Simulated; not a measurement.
A computed series for Ca: pressure series

Consider Ca in the fcc (Cu type) structure (space group Fm-3m, No. 225).

```
Ca
1.0
    0.00000     2.76325     2.76325
    2.76325     0.00000     2.76325
    2.76325     2.76325     0.00000
Ca
1
Direct
  0.00000   0.00000   0.00000
```

Cell and atoms are relaxed at each pressure.

The values are results of DFT with PBE, PAW potentials and a 420 eV plane-wave cutoff, no SOC, not measurements.

Notes on the quantities. enthalpy: H = E + PV relative to the base's energy.

```json
[
 {"change": "base", "lattice parameter a": "5.527 Å", "enthalpy": "–"},
 {"change": "pressure −2 GPa", "lattice parameter a": "5.804 Å", "enthalpy": "-0.56 eV/atom"},
 {"change": "pressure −1 GPa", "lattice parameter a": "5.645 Å", "enthalpy": "-0.27 eV/atom"},
 {"change": "pressure 0.3 GPa", "lattice parameter a": "5.495 Å", "enthalpy": "+0.08 eV/atom"},
 {"change": "pressure 0.7 GPa", "lattice parameter a": "[?]", "enthalpy": "+0.18 eV/atom"},
 {"change": "pressure 1.5 GPa", "lattice parameter a": "[?]", "enthalpy": "+0.38 eV/atom"},
 {"change": "pressure 3 GPa", "lattice parameter a": "5.276 Å", "enthalpy": "+0.73 eV/atom"},
 {"change": "pressure 5 GPa", "lattice parameter a": "5.153 Å", "enthalpy": "+1.18 eV/atom"},
 {"change": "pressure 7.5 GPa", "lattice parameter a": "[?]", "enthalpy": "+1.69 eV/atom"},
 {"change": "pressure 10 GPa", "lattice parameter a": "[?]", "enthalpy": "+2.17 eV/atom"}
]
```

### Question
Complete the table.

### Answer

- pressure 0.7 GPa, lattice parameter a: 5.457 Å
- pressure 1.5 GPa, lattice parameter a: 5.386 Å
- pressure 7.5 GPa, lattice parameter a: 5.031 Å
- pressure 10 GPa, lattice parameter a: 4.933 Å

Load acts through the strain it causes; cell and atoms are relaxed under it. No phonon test of stability was made. Competing high-pressure phases were not computed.
